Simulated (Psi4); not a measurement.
Psi4 1.11, R2SCAN/def2-svp: Zr(O)(OH)(Cp) ([O]=[Zr+][OH].c1cc[cH-]c1), 14 atoms. The geometry is a generated start, not checked to be a minimum at this level.

```
Property                                                   Value
-------------------------------  -------------------------------
task                                                    gradient
method                                                    r2scan
basis                                                   def2-svp
memory                                                      7 GB
scf_type                                            df (default)
guess                             auto, which took SAD (default)
diis_max_vecs                                       10 (default)
scf_initial_accelerator                          adiis (default)
e_convergence                                    1e-08 (default)
d_convergence                                    1e-08 (default)
effective core potentials        those of the basis set, past Kr
basis functions (reference run)                              159
grid points (reference run)                              2512137
```

```xyz
14

Zr     0.9188     0.4190     0.8008
O      2.4459     1.1357     0.3821
O      0.6390     0.6392     2.6622
H      1.2984     1.0859     3.2089
C     -1.3150    -0.5187     0.1923
C     -0.3327    -1.4344    -0.2545
C      0.4274    -0.7970    -1.2761
C     -0.0743     0.5180    -1.4378
C     -1.1395     0.6989    -0.5109
H     -2.1238    -0.7406     0.8787
H     -0.3063    -2.4949    -0.0208
H      1.1579    -1.2755    -1.9214
H      0.2267     1.2185    -2.2112
H     -1.8226     1.5460    -0.4921
```
Charge 0, spin multiplicity 1.

The reference run has dft_radial_points = 200, dft_spherical_points = 974, dft_pruning_scheme = none (default); it is not itself proven converged. Each setting ran once; only counts and results are compared.

Settings tried, all else as in the reference:
- dft_radial_points = 75 (default), dft_spherical_points = 302 (default), dft_pruning_scheme = robust
- dft_radial_points = 35, dft_spherical_points = 110
- dft_radial_points = 75 (default), dft_spherical_points = 302 (default), dft_pruning_scheme = treutler
- dft_radial_points = 150, dft_spherical_points = 770
- dft_radial_points = 99, dft_spherical_points = 590
- dft_radial_points = 75 (default), dft_spherical_points = 434
- dft_radial_points = 50, dft_spherical_points = 194
- dft_radial_points = 75 (default), dft_spherical_points = 302 (default)
- dft_radial_points = 99, dft_spherical_points = 590, dft_pruning_scheme = treutler
- dft_radial_points = 25, dft_spherical_points = 50

Task: Sort the settings: which keep to the reference within 10 meV/atom in energy, 100 meV/Å in forces (largest component), and which don't?

Result: Within it: dft_radial_points = 150, dft_spherical_points = 770; dft_radial_points = 99, dft_spherical_points = 590; dft_radial_points = 99, dft_spherical_points = 590, dft_pruning_scheme = treutler; dft_radial_points = 75 (default), dft_spherical_points = 302 (default); dft_radial_points = 75 (default), dft_spherical_points = 302 (default), dft_pruning_scheme = robust; dft_radial_points = 75 (default), dft_spherical_points = 302 (default), dft_pruning_scheme = treutler; dft_radial_points = 75 (default), dft_spherical_points = 434. At the edge (between 0.75 and 1.33 times the tolerance): dft_radial_points = 50, dft_spherical_points = 194. Outside: dft_radial_points = 35, dft_spherical_points = 110; dft_radial_points = 25, dft_spherical_points = 50.

```tsv
setting	grid points	energy against the reference	difference in forces (largest component)
the reference	2512137	—	—
dft_radial_points = 150, dft_spherical_points = 770	1499532	+0.0085 meV/atom	0.76 meV/Å
dft_radial_points = 99, dft_spherical_points = 590	761817	−0.085 meV/atom	3.5 meV/Å
dft_radial_points = 99, dft_spherical_points = 590, dft_pruning_scheme = treutler	418455	−0.099 meV/atom	3.6 meV/Å
dft_radial_points = 75 (default), dft_spherical_points = 302 (default)	296688	−0.29 meV/atom	26 meV/Å
dft_radial_points = 75 (default), dft_spherical_points = 302 (default), dft_pruning_scheme = robust	209198	−0.29 meV/atom	26 meV/Å
dft_radial_points = 75 (default), dft_spherical_points = 302 (default), dft_pruning_scheme = treutler	171446	−0.31 meV/atom	26 meV/Å
dft_radial_points = 75 (default), dft_spherical_points = 434	426150	−0.33 meV/atom	28 meV/Å
dft_radial_points = 50, dft_spherical_points = 194	128998	+0.53 meV/atom	80 meV/Å
dft_radial_points = 35, dft_spherical_points = 110	51390	−1.5 meV/atom	290 meV/Å
dft_radial_points = 25, dft_spherical_points = 50	16716	+13 meV/atom	860 meV/Å
```

Total energies are compared; such shifts often cancel in part in energy differences. The gradients leave out the derivatives of the grid weights. No test of the SCF solution's stability was run. Also tried and not ranked: dft_radial_points = 99, dft_spherical_points = 590, dft_pruning_scheme = robust (same energy as a listed run). The tolerance is a choice made for this comparison.
